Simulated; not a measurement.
Input and output of a self-consistent single point for ScBr3 (P3m1, 8 atoms in the cell) (unnamed code).

Computed with PBEsol, default PAW files made with PBE (plane waves; the unnamed code).

The change in words: lattice scaled by 0.98; kpoints.mp_grid.grid: 2 2 6 → 2 2 5. Reference geometry:
```
CELL_PARAMETERS angstrom
      9.88894     0.00000     0.00000
     -4.94447     8.56408     0.00000
      0.00000     0.00000     3.51372
ATOMIC_POSITIONS crystal
  Sc 0.33333 0.66667 0.76423
  Sc 0.66667 0.33333 0.25000
  Br 0.21593 0.43187 0.25000
  Br 0.78407 0.56813 0.75000
  Br 0.78407 0.21593 0.75000
  Br 0.21593 0.78407 0.25000
  Br 0.56813 0.78407 0.25000
  Br 0.43187 0.21593 0.75000
```

Reference input (self-consistent single point, DFT, PBEsol, plane waves, default PAW files made with PBE): basis.ecutwfc = 420 eV; kpoints.mp_grid.grid = 2 2 6; hamiltonian.xc = pbesol; hamiltonian.pseudopotentials = {kind: paw} (the program's default PAW files); scf.occupations.method = fermi_dirac; scf.occupations.width = 0.02 eV. This run's input differs from it in these lines:

Unnamed-code input:
```diff
@@ -3,5 +3,5 @@
   lattice:
-    - [9.888944, 0.000000, 0.000000]
-    - [-4.944472, 8.564076, 0.000000]
-    - [0.000000, 0.000000, 3.513717]
+    - [9.691165, 0.000000, 0.000000]
+    - [-4.845583, 8.392794, 0.000000]
+    - [0.000000, 0.000000, 3.443443]
   atoms:
@@ -18,3 +18,3 @@
 kpoints:
-  mp_grid: { grid: [2, 2, 6] }
+  mp_grid: { grid: [2, 2, 5] }
 hamiltonian:
```

The program printed (abridged):

```
SCF iter   1: F=—  HF=-20654.729222 eV  |F-HF|=—  |Δ(HF+E_count)|=         —  Δρ=2.76e-3  dr2=2.82e-2  ethr=1.77e-3  ⟨swp⟩=7.8  Hψ=1092  notcnv=0
all-band conjugate gradients solve this SCF's bands
preconditioner: auto → Resta (q_TF=auto, 2.133 Å⁻¹)
SCF iter   2: F=—  HF=-20654.729255 eV  |F-HF|=—  |Δ(HF+E_count)|=   3.29e-5  Δρ=1.40e-3  dr2=5.83e-3  ethr=4.41e-5  ⟨swp⟩=2.3  Hψ=419  notcnv=0  defer=14
   [... lines left out ...]
SCF iter   5: F=—  HF=-20654.729999 eV  |F-HF|=—  |Δ(HF+E_count)|=   8.22e-5  Δρ=5.45e-5  dr2=2.26e-5  ethr=2.59e-7  ⟨swp⟩=2.0  Hψ=324  notcnv=0  defer=14
SCF iter   6: F=—  HF=-20654.729961 eV  |F-HF|=—  |Δ(HF+E_count)|=   3.74e-5  Δρ=2.12e-5  dr2=2.34e-6  ethr=3.53e-8  ⟨swp⟩=2.0  Hψ=342  notcnv=0  defer=14
SCF iter   7: F=—  HF=-20654.729964 eV  |F-HF|=—  |Δ(HF+E_count)|=   2.91e-6  Δρ=4.59e-6  dr2=1.13e-7  ethr=3.66e-9  ⟨swp⟩=2.0  Hψ=329  notcnv=0  defer=14
SCF iter   8: F=-20654.729965 eV  HF=-20654.729965 eV  |F-HF|=1.89e-8  |Δ(HF+E_count)|=   1.17e-7  Δρ=2.61e-6  dr2=3.72e-8  ethr=1.56e-10  ⟨swp⟩=10.3  Hψ=960  notcnv=0
SCF 1 converged in 8 iterations: F = -20654.729965 eV  dr2 = 3.72e-8
Free energy (F): -20654.729965 eV
Internal energy: -20654.729965 eV  (E = F + TS)
E sigma→0 (E₀):  -20654.729965 eV
Fermi energy:    2.582662 eV
--- Forces (eV/Å), atoms counted from 1 ---
  atom   1  Sc     0.00000000     0.00000000    -0.28466256
  atom   2  Sc     0.00000000    -0.00000000     0.00105465
  atom   3  Br     0.00000001    -0.36315087     0.09571639
  atom   4  Br    -0.00000001     0.34863175    -0.00117872
  atom   5  Br     0.30192395    -0.17431586    -0.00117872
  atom   6  Br    -0.31449788     0.18157542     0.09571639
  atom   7  Br     0.31449787     0.18157544     0.09571639
  atom   8  Br    -0.30192394    -0.17431588    -0.00117872
--- Stress (GPa, compression-positive) ---
        1.403657      -0.000000       0.000000
       -0.000000       1.403657      -0.000000
        0.000000      -0.000000       1.631896
  P = ⅓ Tr σ = 1.4797 GPa (14.797 kbar)
  The stress holds the Pulay correction. Without it, at fixed plane waves, as pw.x and ABINIT print it: P = 1.4670 GPa
```

The run converged in 8 iterations. Against the reference run the free energy rises by 5.3 meV/atom, the pressure goes from -0.72 to 1.48 GPa, the largest force goes from 0.194 to 0.376 eV/Å and the gap on the mesh goes from 2.114 to 2.088 eV.

The starting cell comes from a database of computed structures (which also holds hypothetical and non-ambient phases and stackings), without a prior relaxation at this level. Its lattice was rescaled by up to half a per cent. One atom was moved a little off its site on purpose. For this run, on top of that: lattice scaled by 0.98. The unnamed code's pressure includes its estimate of the finite-basis (Pulay) stress.
